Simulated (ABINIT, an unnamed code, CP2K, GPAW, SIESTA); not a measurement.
## One structure in several programs: AlCo (Pm-3m, 2 atoms in the cell)

Self-consistent single point.

```xyz
2
Lattice="2.7952 0.0000 0.0000 0.0000 2.7952 0.0000 0.0000 0.0000 2.7952" Properties=species:S:1:pos:R:3 pbc="T T T"
Al     0.0000     0.0000     0.0000
Co     1.3976     1.3976     1.3976
```

Shared settings, as the unnamed code writes them: kpoints.mp_grid.grid = 9 9 9; scf.occupations.method = gaussian; scf.occupations.width = 0.272 eV. Potentials and cutoffs stand in the table.

```csv
code,model,pressure (GPa),cutoff
GPAW,"LDA (Perdew-Wang 92), GPAW PAW datasets LDA (gpaw-data 1.0.1)",1.13,850 eV
unnamed code,"LDA (PW92), PAW files made with PBE",-0.34,420 eV
ABINIT,"LDA (PW92), PAW (JTH v2.0 LDA PAW)",-0.43,60 Ry
SIESTA,"LDA PW92, numerical atomic orbitals DZP, PseudoDojo LDA standard norm-conserving potentials (rewritten from UPF to PSML)",-2.70,grid 350 Ry
CP2K,"LDA (Pade form), GPW, DZVP-MOLOPT-SR-GTH basis, GTH-PADE potentials (GTH_POTENTIALS)",-1.42,grid 600 Ry
```

On the unnamed code's run: spin polarisation is off.

The spread over the programs that give each value: pressure within 3.83 GPa.

SIESTA and CP2K use small atom-centred bases, whose incompleteness enters pressures, forces and empty levels differently from a plane-wave cutoff. The unnamed code's pressure is given at a fixed set of plane waves, as the other plane-wave codes print theirs; with its correction for the finite basis it is -0.17 GPa. In the pressure, GPAW, SIESTA and CP2K lie more than 1 GPa from the median of the plane-wave programs.

The starting cell comes from a database of computed structures (which also holds hypothetical and non-ambient phases and stackings), without a prior relaxation at this level. Its lattice was rescaled by a random factor within 2.5 % of one.

Left out of this page: Elk and FLEUR (not drawn, or without a comparable value).

Keys are those of the unnamed code.
